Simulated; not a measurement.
Consider the energy of configuration A over configuration B. The value is E(A) − E(B).

Cell A: a supercell of 64 sites of AlN (wurtzite, P6₃mc) with composition Al24In8N32, with In on 8 of the 32 Al sites, the same ones as in cell B, but with the N atoms placed so that the polarity along c is reversed; no site is vacant; spin state with PBE: run without spin, k-point mesh 4×2×2.
```
CELL_PARAMETERS angstrom
      6.25952     0.00000     0.00000
      0.00000    10.84181     0.00000
      0.00000     0.00000    10.03480
ATOMIC_POSITIONS crystal
  In 0.24239 0.08139 0.26410
  Al 0.50169 0.16905 0.49171
  N  0.24657 0.08566 0.54869
  N  0.52256 0.17699 0.30473
  Al 0.99348 0.33670 0.24332
  In 0.23687 0.41958 0.49258
  N  0.97565 0.32918 0.57308
  N  0.24506 0.41579 0.28485
  Al 0.24493 0.08435 0.73789
  In 0.50577 0.17440 0.00523
  N  0.22843 0.09082 0.06006
  N  0.47913 0.15974 0.80035
  Al 0.00097 0.33966 0.75746
  Al 0.24392 0.42420 0.00763
  N  0.99540 0.33615 0.05817
  N  0.22888 0.42945 0.82104
  Al 0.24583 0.58256 0.24706
  Al 0.49927 0.65973 0.50758
  N  0.24641 0.59517 0.57181
  N  0.49861 0.64190 0.32188
  Al 0.99833 0.82492 0.25131
  Al 0.24635 0.91059 0.51402
  N  0.01213 0.82095 0.56771
  N  0.22741 0.90085 0.32944
  Al 0.24528 0.58787 0.75682
  Al 0.50474 0.65948 0.99652
  N  0.24951 0.59004 0.06080
  N  0.50152 0.66096 0.80992
  Al 0.00080 0.82496 0.74950
  In 0.24357 0.91489 0.98922
  N  0.98569 0.82058 0.06784
  N  0.24826 0.91636 0.78075
  Al 0.75907 0.08910 0.24625
  Al 0.99383 0.17340 0.49944
  N  0.74794 0.09627 0.54658
  N  0.97706 0.18318 0.31648
  Al 0.50760 0.34147 0.24993
  Al 0.75387 0.41837 0.49653
  N  0.51611 0.33066 0.54080
  N  0.75747 0.41925 0.30977
  In 0.76098 0.07798 0.75155
  Al 0.00086 0.17353 0.99799
  N  0.77734 0.07505 0.05876
  N  0.02636 0.17735 0.81388
  In 0.49976 0.34286 0.74775
  Al 0.75591 0.42496 0.00390
  N  0.50337 0.35786 0.06379
  N  0.77152 0.42838 0.82031
  Al 0.75234 0.58013 0.25246
  Al 0.99957 0.66372 0.50252
  N  0.75261 0.58108 0.56379
  N  0.99783 0.66162 0.31415
  In 0.49877 0.82265 0.24936
  In 0.75073 0.91341 0.49653
  N  0.48492 0.82134 0.56573
  N  0.77108 0.92506 0.29110
  Al 0.75662 0.58631 0.75213
  Al 0.99689 0.66373 0.00221
  N  0.75211 0.58560 0.06535
  N  0.00044 0.66710 0.81616
  Al 0.50065 0.82512 0.75132
  Al 0.75897 0.91007 0.00236
  N  0.51833 0.82269 0.04295
  N  0.75365 0.89576 0.81509
```

Cell B: a supercell of 64 sites of AlN (wurtzite, P6₃mc) with In on an Al site (4 N at 2.04–2.08 Å); In on an Al site (4 N at 2.06–2.07 Å); In on an Al site (4 N at 2.06 Å); In on an Al site (4 N at 2.06–2.08 Å) and more; the closest two of these centres are 3.1 Å apart, the farthest 7.3 Å; spin state with PBE: run without spin, k-point mesh 4×2×2.
```
CELL_PARAMETERS angstrom
      6.25952     0.00000     0.00000
      0.00000    10.84181     0.00000
      0.00000     0.00000    10.03480
ATOMIC_POSITIONS crystal
  In 0.23781 0.08411 0.25956
  Al 0.50473 0.16896 0.49297
  N  0.24730 0.08067 0.46714
  N  0.51617 0.17537 0.21087
  Al 0.99424 0.33652 0.24500
  In 0.24462 0.41923 0.49959
  N  0.98041 0.32776 0.42783
  N  0.24531 0.41562 0.19240
  Al 0.24536 0.08527 0.73520
  In 0.49803 0.17024 0.00492
  N  0.22576 0.09792 0.91961
  N  0.48823 0.16123 0.67679
  Al 0.99846 0.34029 0.75490
  Al 0.24019 0.42299 0.00333
  N  0.99250 0.33809 0.94231
  N  0.22885 0.42955 0.70572
  Al 0.24609 0.58144 0.24427
  Al 0.49879 0.66181 0.50488
  N  0.25211 0.59839 0.42882
  N  0.50232 0.64285 0.17881
  Al 0.99872 0.82573 0.24918
  Al 0.24563 0.91226 0.51029
  N  0.02336 0.82494 0.43336
  N  0.23013 0.90750 0.18988
  Al 0.24495 0.58909 0.75565
  Al 0.50453 0.65751 0.99410
  N  0.24446 0.58658 0.94254
  N  0.49852 0.65943 0.69270
  Al 0.99941 0.82383 0.75181
  In 0.24570 0.91644 0.98535
  N  0.97743 0.81753 0.93440
  N  0.24553 0.91228 0.69930
  Al 0.75778 0.08746 0.24786
  Al 0.99903 0.17305 0.50043
  N  0.75729 0.09721 0.43418
  N  0.98159 0.17882 0.18067
  Al 0.50436 0.34102 0.24964
  Al 0.75531 0.41928 0.49394
  N  0.51972 0.33177 0.43620
  N  0.75293 0.42017 0.19119
  In 0.76003 0.07968 0.75099
  Al 0.99617 0.17365 0.99818
  N  0.77102 0.07226 0.95665
  N  0.01703 0.18346 0.68309
  In 0.50699 0.33929 0.75123
  Al 0.75394 0.42395 0.00583
  N  0.49917 0.35596 0.95826
  N  0.77641 0.42766 0.67855
  Al 0.75186 0.58045 0.25056
  Al 0.00335 0.66610 0.49728
  N  0.75043 0.58630 0.43875
  N  0.99484 0.66269 0.18787
  In 0.50310 0.82227 0.25096
  In 0.75555 0.91690 0.49789
  N  0.47817 0.82409 0.45834
  N  0.77138 0.92257 0.18970
  Al 0.75771 0.58593 0.74699
  Al 0.99416 0.66180 0.00051
  N  0.75461 0.58073 0.93419
  N  0.00422 0.66596 0.68451
  Al 0.49850 0.82408 0.75047
  Al 0.75538 0.90805 0.00186
  N  0.52187 0.82048 0.93743
  N  0.75046 0.89549 0.70229
```

Computed with an electronic-structure code (plane waves, PAW), its PAW set soft_1, cutoff 420 eV, 500 eV for r2SCAN. The structures are at rest with PBE, within the held lattices; other levels are single points on them. HSE06 runs on coarser k-point meshes, mended by the PBE difference between the two meshes. Neutral cells; Fermi-Dirac smearing of at most 0.05 eV in the solids, energies taken to zero width. Both cells are held at the lattice of pure AlN relaxed with PBE, so the larger In atoms leave them compressed at every level. Larger cells are relaxed from a start prepared with the learned potential CHGNet, on a coarser mesh till forces fall under 0.03 eV/Å, which some starts already meet. A dispersion term (D3(BJ), or D4 for r2SCAN) was computed beside these levels and is taken off wherever the name lacks it. Space groups of crystals are read within 0.01 Å. No zero-point or thermal terms. The structures are the rest points that the relaxations reached, not proven lowest. Spin-orbit coupling is left out. No correction for cell size.

Question: What is the computed value (r2SCAN)?

Answer: -0.06 eV for A less B, so A lies lower.

Question: List the value at the remaining levels and say how far they part.

Answer: 
| Level | value (eV) | less r2SCAN |
|---|---|---|
| PBE | -0.06 | 0.00 |
| HSE06 | -0.06 | 0.00 |

The levels shown span only 0.00 eV, too little to tell them apart.

The program is a code for electronic structure.
